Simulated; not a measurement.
Pressure series in MoP2

Consider MoP$_{2}$ (space group Cmc2_1, No. 36; a cell from a computed database, its experimental status unchecked).

```
MoP2
1.0
    1.56180    -5.57111     0.00000
    1.56180     5.57111     0.00000
    0.00000     0.00000     4.95200
Mo P
2 4
Direct
  0.90674   0.09326   0.49770
  0.09326   0.90674   0.99770
  0.56992   0.43008   0.37992
  0.43008   0.56992   0.87992
  0.29676   0.70324   0.19739
  0.70324   0.29676   0.69739
```

Cell and atoms are relaxed at each pressure.

Method: PBEsol (PAW; 420 eV plane waves; no SOC).

Notes on the quantities. enthalpy: H = E + PV relative to the base's energy.

| change | enthalpy | shortest interatomic distance |
|---|---|---|
| base | – | 4.087 bohr |
| pressure 0.3 GPa | +0.03 eV/atom | 4.086 bohr |
| pressure 0.7 GPa | +0.06 eV/atom | 4.084 bohr |
| pressure 1.5 GPa | +0.13 eV/atom | (withheld) |

Task: Complete the table.

Result: 
- pressure 1.5 GPa, shortest interatomic distance: 4.080 bohr

Load acts through the strain it causes; cell and atoms are relaxed under it. Whether these cells are dynamically stable was not tested. All final runs are without spin polarisation.
